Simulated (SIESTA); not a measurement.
Input and output of a self-consistent single point for KSr3 (Pm-3m, 4 atoms in the cell) (SIESTA).

Computed with GGA PBEsol, numerical atomic orbitals SZP, PseudoDojo PBEsol standard norm-conserving potentials (rewritten from UPF to PSML) in SIESTA 5.4.2.

```yaml
crystal:
  lattice:
    - [6.15230, 0.00000, 0.00000]
    - [0.00000, 6.15230, 0.00000]
    - [0.00000, 0.00000, 6.15230]
  atoms:
    - { symbol: K, position: [0.00000, 0.00000, 0.00000] }
    - { symbol: Sr, position: [0.50000, 0.00000, 0.50000] }
    - { symbol: Sr, position: [0.00000, 0.50000, 0.50000] }
    - { symbol: Sr, position: [0.50000, 0.50000, 0.00000] }
```

Reference input (self-consistent single point, DFT, GGA PBEsol, numerical atomic orbitals TZP, PseudoDojo PBEsol standard norm-conserving potentials (rewritten from UPF to PSML)): XC.functional = GGA; XC.authors = PBEsol; potentials = PseudoDojo PBEsol standard; PAO.BasisSize = TZP; PAO.EnergyShift = 0.01 Ry; MeshCutoff = 400 Ry; kgrid.MonkhorstPack = 6 6 6; OccupationFunction = MP; OccupationMPOrder = 1; ElectronicTemperature = 100 meV; MaxSCFIterations = 150; SCF.Mixer.Method = Broyden. This run's input differs from it in these lines:

```diff
@@ -26,3 +26,3 @@
 XC.authors                   PBEsol
-PAO.BasisSize                TZP
+PAO.BasisSize                SZP
 PAO.EnergyShift              0.01 Ry
```

Output, abridged:

```
        iscf     Eharris(eV)        E_KS(eV)     FreeEng(eV)     dDmax    Ef(eV) dHmax(eV)
   scf:    1    -3598.961987    -3603.051574    -3603.051103  1.236058 -2.626295  2.296338
   scf:    2    -3603.235984    -3603.145868    -3603.144532  0.031879 -2.657430  1.699372
   scf:    3    -3603.332248    -3603.251032    -3603.247914  0.070798 -2.735542  0.229237
   scf:    4    -3603.254830    -3603.253149    -3603.250093  0.007212 -2.737127  0.059242
   scf:    5    -3603.253466    -3603.253387    -3603.250473  0.005436 -2.735700  0.004420
   scf:    6    -3603.253371    -3603.253379    -3603.250476  0.000293 -2.735885  0.003682
   scf:    7    -3603.253369    -3603.253374    -3603.250477  0.000173 -2.736119  0.002650
   scf:    8    -3603.253367    -3603.253370    -3603.250477  0.000139 -2.736321  0.001752
   scf:    9    -3603.253365    -3603.253368    -3603.250478  0.000098 -2.736471  0.001155
   scf:   10    -3603.253365    -3603.253366    -3603.250478  0.000094 -2.736592  0.000621
SCF Convergence by DM+H criterion
max |DM_out - DM_in|         :     0.0000940889
max |H_out - H_in|      (eV) :     0.0006209177
SCF cycle converged after 10 iterations

Using DM_out to compute the final energy and forces

siesta: E_KS(eV) =            -3603.2534

siesta: E_KS - E_eggbox =     -3603.2534

siesta: Atomic forces (eV/Ang):
     1   -0.000000   -0.000000   -0.000000
     2   -0.000000   -0.000000   -0.000000
     3   -0.000000   -0.000000   -0.000000
     4   -0.000000   -0.000000   -0.000000
   Tot   -0.000000   -0.000000   -0.000000
   Max    0.000000
   Res    0.000000    sqrt( Sum f_i^2 / 3N )
   Max    0.000000    constrained

Stress tensor Voigt[x,y,z,yz,xz,xy] (kbar):      -17.60      -17.60      -17.60       -0.00       -0.00       -0.00
(Free)E + p*V (eV/cell)    -3600.6926
   [... lines left out ...]
siesta: FreeEng =     -3603.250478
   [... lines left out ...]
siesta:    -0.010984   -0.000000   -0.000000
siesta:    -0.000000   -0.010984   -0.000000
siesta:    -0.000000   -0.000000   -0.010984

siesta: Cell volume =        232.869448 Ang**3

siesta: Pressure (static):
siesta:                Solid            Molecule  Units
siesta:           0.00011963          0.00011963  Ry/Bohr**3
siesta:           0.01098409          0.01098409  eV/Ang**3
siesta:          17.59844604         17.59844608  kBar
```

The run converged in 10 iterations. Against the reference run the pressure goes from 1.52 to 1.76 GPa.

The starting cell comes from a database of computed structures (which also holds hypothetical and non-ambient phases and stackings), without a prior relaxation at this level. Values carry the incompleteness of an atom-centred basis.

Cost on one core of a shared machine: roughly 40 s.
